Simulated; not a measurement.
# Pulling apart bcc Ta on a (210) plane

A periodic column of 17 atoms of bcc Ta on a (210) plane, 12.6 Å high with a cross-section of 24.63 Å², is opened rigidly by δ between two planes (Ta and Ta) that lie 0.74 Å apart in the crystal; no atom relaxes. E is the energy per area over the closed crystal. It reaches 5.28 J/m² at δ = 3.5 Å and 5.482 J/m² at 7 Å, which is taken as W, the work of separation into unrelaxed faces. Rose's binding relation, made for metals, has E = W·[1 - (1 + t)·exp(-t)] with t = δ/λ, so each row gives a t, and t should be a line through zero in δ. At large t a small error in W moves t much: 1 % in W is about 0.05 at t = 3. Calculation: PBE (plane waves to 420 eV, PAW). All rows share a 13×6×4 k mesh and Fermi-Dirac smearing of 0.1 eV (energies taken to zero smearing), without spin polarisation or spin-orbit coupling.

| δ (Å) | t | E (J/m²) |
|---|---|---|
| 0.30 | 0.40 | 0.340 |
| 0.45 | 0.62 | 0.698 |
| 0.60 | 0.84 | 1.121 |
| 0.80 | 1.14 | 1.723 |
| 1.00 | 1.44 | 2.307 |
| 1.70 | ? | ? |

Fit t of the 5 rows that show it with a straight line. With u = δ - 0.63, the rows have u = -0.33000, -0.18000, -0.03000, 0.17000, 0.37000. Means: u 0, t 0.888. About the means, the sum of products is 0.45780 and the sum of squares of u is 0.30800; the slope is their ratio. Least squares gives t = 0.888 + 1.486·u. Residuals (row less fit): 0.002, -0.001, -0.003, -0.001, 0.002; standard error 0.003 (degrees of freedom: 3). The slope gives λ = 0.67 Å, and the line's value at δ = 0 is -0.05, where the relation has zero. The relation's largest opening stress is W/(e·λ) = 5.482/(2.718 × 0.67) × 10 = 30 GPa; the steepest step between computed openings has 30 GPa.

Question: What does the fit predict for t at δ = 1.70, and how far is the calculated value from it?

Answer: u = 1.07000, so t = 0.888 + 1.486 × 1.07000 = 2.478. The calculation gives 2.45, 0.028 below the prediction (1.4 % of the range of t in the table). The row lies outside the fitted rows, so this is an extrapolation.

 Openings of 0.15, 1.3, 2.2 and 2.8 Å were run too and aren't shown. Only series are tabulated where E rises all the way to W of 0.6 J/m² or more and the shown t lie near a line through zero, so the table doesn't show how often the relation holds.

In energy, the predicted t means E = 5.482 × [1 - (1 + 2.48)·exp(-2.48)] = 3.88 J/m², against 3.85 J/m² from the run.

Each row is one calculation, so residuals can be the form's limits or numerical noise.
